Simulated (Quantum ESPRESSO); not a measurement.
Output of a Quantum ESPRESSO run (abridged):

```
     file Y.pbe-spn-rrkjus_psl.1.0.0.UPF: wavefunction(s)  4S renormalized
     file Ni.pbe-n-rrkjus_psl.1.0.0.UPF: wavefunction(s)  3D renormalized

     Message from routine setup:
     using ibrav=0 with symmetry is DISCOURAGED, use correct ibrav instead
     G-vector sticks info
     --------------------
     sticks:   dense  smooth     PW     G-vecs:    dense   smooth      PW
     Sum        2763    1565    491                59323    25617    4415

     bravais-lattice index     =            0
     lattice parameter (alat)  =      10.6439  a.u.
     unit-cell volume          =     536.2056 (a.u.)^3
     number of atoms/cell      =            5
     number of atomic types    =            3
     number of electrons       =        39.00
     number of Kohn-Sham states=           24
     kinetic-energy cutoff     =      50.0000  Ry
     charge density cutoff     =     350.0000  Ry
     scf convergence threshold =      1.0E-10
     mixing beta               =       0.4000
     number of iterations used =            8  plain     mixing
     Exchange-correlation= PBESOL
                           (   1   4  10   8   0   0   0)

     crystal axes: (cart. coord. in units of alat)
               a(1) = (  -0.359255   0.359255   0.861320 )
               a(2) = (   0.359255  -0.359255   0.861320 )
               a(3) = (   0.359255   0.359255  -0.861320 )

     reciprocal axes: (cart. coord. in units 2 pi/alat)
               b(1) = (  0.000000  1.391770  0.580504 )
               b(2) = (  1.391770  0.000000  0.580504 )
               b(3) = (  1.391770  1.391770  0.000000 )

     ./Y.pbe-spn-rrkjus_psl.1.0.0.UPF
     Pseudo is Ultrasoft + core correction, Zval = 11.0
     Using radial grid of 1223 points,  6 beta functions with:
     Q(r) pseudized with 0 coefficients

     ./Ni.pbe-n-rrkjus_psl.1.0.0.UPF
     Pseudo is Ultrasoft + core correction, Zval = 10.0
     Using radial grid of 1195 points,  6 beta functions with:
     Q(r) pseudized with 0 coefficients

     ./Ge.pbe-n-rrkjus_psl.1.0.0.UPF
     Pseudo is Ultrasoft + core correction, Zval =  4.0
     Using radial grid of 1207 points,  4 beta functions with:
     Q(r) pseudized with 0 coefficients

     atomic species   valence    mass     pseudopotential
     Y                11.00    88.90580     Y ( 1.00)
     Ni               10.00    58.69340     Ni( 1.00)
     Ge                4.00    72.63000     Ge( 1.00)

     16 Sym. Ops., with inversion, found

   Cartesian axes

     site n.     atom                  positions (alat units)
         1        Y      tau(   1) = (   0.0000000   0.0000000   0.0000000  )
         2        Ni     tau(   2) = (   0.3592548   0.0000000   0.4306600  )
         3        Ni     tau(   3) = (   0.0000000   0.3592548   0.4306600  )
         4        Ge     tau(   4) = (   0.0000000   0.0000000   1.0841778  )
         5        Ge     tau(   5) = (   0.0000000   0.0000000   0.6384620  )

     number of k points=    75  Marzari-Vanderbilt smearing, width (Ry)=  0.0200
                       cart. coord. in units 2pi/alat
        k(    1) = (   0.0000000   0.0000000   0.0000000), wk =   0.0027435
        k(    2) = (   0.1546411   0.1546411   0.0000000), wk =   0.0109739
        k(    3) = (   0.3092822   0.3092822   0.0000000), wk =   0.0109739
   [... 72 lines left out ...]

     Dense  grid:    59323 G-vectors     FFT dimensions: (  64,  64,  64)

     Smooth grid:    25617 G-vectors     FFT dimensions: (  48,  48,  48)

     Initial potential from superposition of free atoms

     starting charge      38.9940, renormalised to      39.0000

     Self-consistent Calculation

     iteration #  1     ecut=    50.00 Ry     beta= 0.40
     Davidson diagonalization with overlap
     ethr =  1.00E-02,  avg # of iterations =  2.0

     total energy              =    -306.89574859 Ry
     estimated scf accuracy    <       1.01156435 Ry

     iteration #  2     ecut=    50.00 Ry     beta= 0.40
     Davidson diagonalization with overlap
     ethr =  2.59E-03,  avg # of iterations =  4.3

     total energy              =    -306.40165128 Ry
     estimated scf accuracy    <      11.20748647 Ry

     iteration #  3     ecut=    50.00 Ry     beta= 0.40
     Davidson diagonalization with overlap
     ethr =  2.59E-03,  avg # of iterations =  3.2

     total energy              =    -307.37222330 Ry
     estimated scf accuracy    <       0.02541428 Ry

   [... 10 blocks of this kind left out ...]

     iteration # 14     ecut=    50.00 Ry     beta= 0.40
     Davidson diagonalization with overlap
     ethr =  5.41E-12,  avg # of iterations =  5.1

     total energy              =    -307.38784140 Ry
     estimated scf accuracy    <          2.6E-10 Ry

     iteration # 15     ecut=    50.00 Ry     beta= 0.40
     Davidson diagonalization with overlap
     ethr =  6.62E-13,  avg # of iterations =  3.2

     End of self-consistent calculation

          k = 0.0000 0.0000 0.0000 (  3157 PWs)   bands (ev):

   -30.8551 -10.9161 -10.8865 -10.8865  -0.1576   4.0245   5.8545   8.2125
     8.2125   8.6795   8.9035   9.2190   9.2190   9.8258  10.0602  10.1793
    10.1868  10.1868  10.6878  11.0477  13.3594  13.3594  14.3619  15.1216

          k = 0.1546 0.1546 0.0000 (  3184 PWs)   bands (ev):

   -30.8539 -10.9133 -10.9024 -10.8981   0.0500   3.9637   6.0239   7.8743
     8.2303   8.6535   8.7711   8.8456   9.4858   9.7820  10.0022  10.0513
    10.0869  10.1401  10.9013  10.9027  12.1994  13.8733  14.8137  15.0775

   [... 73 blocks of this kind left out ...]

     the Fermi energy is    11.4391 ev

!    total energy              =    -307.38784140 Ry
     estimated scf accuracy    <          8.9E-12 Ry
     smearing contrib. (-TS)   =       0.00228676 Ry
     internal energy E=F+TS    =    -307.39012816 Ry

     The total energy is F=E-TS. E is the sum of the following terms:
     one-electron contribution =     -68.56630349 Ry
     hartree contribution      =      71.72715484 Ry
     xc contribution           =    -113.84645873 Ry
     ewald contribution        =    -196.70452078 Ry

     convergence has been achieved in  15 iterations

     Forces acting on atoms (cartesian axes, Ry/au):

     atom    1 type  1   force =     0.00000000    0.00000000    0.00000000
     atom    2 type  2   force =     0.00000000    0.00000000    0.00000000
     atom    3 type  2   force =     0.00000000    0.00000000    0.00000000
     atom    4 type  3   force =     0.00000000    0.00000000   -0.00199772
     atom    5 type  3   force =     0.00000000    0.00000000    0.00199772

     Total force =     0.002825     Total SCF correction =     0.000001

          total   stress  (Ry/bohr**3)                   (kbar)     P=      -11.85
  -0.00009269  -0.00000000   0.00000000          -13.63       -0.00        0.00
   0.00000000  -0.00009269   0.00000000            0.00      -13.63        0.00
   0.00000000   0.00000000  -0.00005639            0.00        0.00       -8.30

   JOB DONE.
```

Question: Write an input that gives this output.

Answer: Other spellings and defaults could give the same log, and not every line can be read from it. The input that was run (DFT, PBEsol, plane waves, PSlibrary ultrasoft (PBE) pseudopotentials):

```fortran
&control
  calculation = 'scf'
  prefix = 'run'
  outdir = './tmp'
  pseudo_dir = './'
  tprnfor = .true.
  tstress = .true.
/
&system
  ibrav = 0
  nat = 5
  ntyp = 3
  ecutwfc = 50
  ecutrho = 350
  occupations = 'smearing'
  smearing = 'marzari-vanderbilt'
  degauss = 0.019992
  input_dft = 'pbesol'
/
&electrons
  conv_thr = 1e-10
  mixing_beta = 0.4
/
ATOMIC_SPECIES
Y     88.9058  Y.pbe-spn-rrkjus_psl.1.0.0.UPF
Ni    58.6934  Ni.pbe-n-rrkjus_psl.1.0.0.UPF
Ge    72.6300  Ge.pbe-n-rrkjus_psl.1.0.0.UPF
ATOMIC_POSITIONS angstrom
Y     0.000000000    0.000000000    0.000000000
Ni    2.023505000    0.000000000    2.425695000
Ni    0.000000000    2.023505000    2.425695000
Ge    0.000000000    0.000000000    6.106638649
Ge    0.000000000    0.000000000    3.596141351
K_POINTS automatic
9 9 9  0 0 0
CELL_PARAMETERS angstrom
  -2.023505000     2.023505000     4.851390000
   2.023505000    -2.023505000     4.851390000
   2.023505000     2.023505000    -4.851390000
```

The starting cell comes from a database of computed structures (which also holds hypothetical and non-ambient phases and stackings), without a prior relaxation at this level. Spin polarisation is off.
